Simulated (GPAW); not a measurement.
Troubleshooting GPAW: a failed run on CdTe (F-43m, 2 atoms in the cell). The aim is a self-consistent single point with DFT PBE, plane waves, GPAW PAW datasets PBE (gpaw-data 1.0.1).

This input was run:

```python
from ase import Atoms
from ase.units import GPa
from gpaw import GPAW, PW

atoms = Atoms(['Cd', 'Te'],
              cell=[[0.000000, 3.310669, 3.310669],
                    [3.310669, 0.000000, 3.310669],
                    [3.310669, 3.310669, 0.000000]],
              scaled_positions=[[0.000000, 0.000000, 0.000000]],
              pbc=True)

calc = GPAW(mode=PW(600),
            xc='PBE',
            kpts=(9, 9, 9),
            occupations={'name': 'methfessel-paxton', 'width': 0.05, 'order': 0},
            nbands=-8,
            convergence={'forces': 0.001, 'bands': -6},
            symmetry={'symmorphic': False, 'tolerance': 0.0005},
            maxiter=120,
            txt='-')

atoms.calc = calc

energy = atoms.get_potential_energy()
print('Energy (eV):', round(energy, 6))
forces = atoms.get_forces()
print('Forces (eV/Ang):')
print(forces.round(5))
stress = atoms.get_stress()
print('Stress (GPa, Voigt):', (stress / GPa).round(4))
```

Output (repeated stretches shortened):

```
Traceback (most recent call last):
   [... frames left out ...]
ValueError: Array "positions" has wrong length: 1 != 2.
```

Task: From the messages shown, name the fault and mend the input.

Result: The fault is a list of positions shorter than the list of elements (two elements, one position); here the script stops on it instead of giving results. To fix it, add the missing position of Te. The program stopped before any SCF iteration.

The sound input it was made from differs as follows (other fixes are possible):
```diff
-              scaled_positions=[[0.000000, 0.000000, 0.000000]],
+              scaled_positions=[[0.000000, 0.000000, 0.000000],
+                                [0.250000, 0.250000, 0.250000]],
```

With that input, the run converged in 16 iterations: free energy E − TS (from the program's reference atoms) -5.0784 eV; top of the valence band (on the code's own zero) 3.08 eV; gap on the k-point mesh 0.58 eV; pressure -0.36 GPa (DFT PBE, plane waves, GPAW PAW datasets PBE (gpaw-data 1.0.1)).

On the sound input: the starting cell comes from a database of computed structures (which also holds hypothetical and non-ambient phases and stackings), without a prior relaxation at this level. Its lattice was rescaled by a random factor within 2.5 % of one. Spin-orbit coupling is off.
